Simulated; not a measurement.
## rock-salt TiN (1 1 1) on 3C silicon carbide (1 1 1) (film strained to the substrate, faces as cut)

A periodic stack without vacuum, rock-salt TiN (1 1 1) on 3C silicon carbide (1 1 1) (film strained to the substrate, faces as cut): substrate slab C6Si6, film N4Ti4, surface cells [[0, -1], [1, -1]] and [[0, -1], [1, -1]], film strained by +3.1 and +3.1 %, faces C/Si and N/Ti as cut (like faces can put a slab off its formula).

The start was prepared with a machine-learned potential, and the result is one local minimum, with the in-plane cell held and forces under 0.04 eV/Å; the film can end far from its bulk form.

All values below come from PBE (plane waves to 420 eV, PAW). Spin–orbit coupling is left out; the runs are not spin-polarised; PBE gaps are too small against experiment. Its k-point mesh 12×12×1, Fermi–Dirac width 0.05 eV.

The interface area is 8.3 Å² and the period is 25.83 Å. The gaps between the outermost planes at the two interfaces is 1.77 and 1.00 Å and the C–Ti contacts across the interfaces within 1.22 times the sum of covalent radii comes out as 3, mean 2.05 Å. The N–Si contacts across the interfaces within 1.22 times the sum of covalent radii is 1, mean 1.77 Å and the estimate of the barrier is withheld, since the two interfaces are unlike. The slope of the mean potential energy in the substrate is -5.0 MV/cm × e.

```xyz
20
Lattice="3.0969 -0.0005 -0.0527 1.5481 2.6814 -0.1055 -1.1056 -0.1150 25.8676" Properties=species:S:1:pos:R:3 pbc="T T T"
C      3.5675     0.7816     0.5079
C      2.0620     1.7527     3.0174
C      2.1054     0.0402     5.5959
C      0.6000     1.0094     8.1228
C      2.1919     1.9780    10.5960
C      2.2350     0.2649    13.1609
Si     0.5028     0.8401     2.4307
Si     2.0943     1.8089     4.9060
Si     2.1378     0.0963     7.4856
Si     0.6327     1.0653    10.0119
Si     2.2244     2.0339    12.4872
Si     2.2678     0.3212    15.0699
N      2.2985     0.3741    16.8379
N      0.7891     1.3358    19.1201
N      2.3792     2.3020    21.4935
N     -0.6781     0.5838    23.8982
Ti     2.3171     2.1934    17.8678
Ti     2.3580     0.4777    20.3198
Ti     0.8518     1.4436    22.7554
Ti     2.4448     2.4238    25.3280
```
